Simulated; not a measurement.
We consider AlB2-type AlB₂, described by r²SCAN+rVV10 (plane waves, PAW).

Run with plane-wave cutoff 560 eV, 24×24×18 k mesh (along the axes of the cell as run), Fermi–Dirac smearing 0.05 eV, scalar-relativistic PAW data made under PBE.

The volume scan:

```csv
V (Å³/atom),E − E_lowest (meV/atom),P (GPa)
8.098,8.50,8.33
8.267,2.06,3.97
8.436,0.00,0.00
8.604,1.92,-3.59
8.773,7.43,-6.83
```

Question: Estimate the bulk modulus from the pressures at 8.267 and 8.604 Å³/atom, and compare it with a fit to all energies.

Answer: B = −V dP/dV. Between V = 8.267 and 8.604 Å³/atom, dP/dV = (-3.59 − (3.97))/(8.604 − 8.267) = -22.4 GPa per Å³/atom; at the midpoint 8.435 Å³/atom this gives B ≈ 189 GPa. The third-order Birch–Murnaghan fit gives V0 = 8.436 Å³/atom, B0 = 188 GPa, B′ = 4.0, which lies within 1 % of that estimate.

Shape and atoms are relaxed at each volume.

Measured, for comparison: bulk modulus 170 ± 1 GPa (300 K, not corrected to a static lattice, Al-deficient sample, Al0.89B2; as tabulated in Loa et al. (2002), arXiv:cond-mat/0206051). Computed (rounded) less measured: bulk modulus +11 %.

Note: the bulk modulus comes from volumes at which shape and atoms were relaxed.

The program is a quantum-chemistry and plane-wave code.
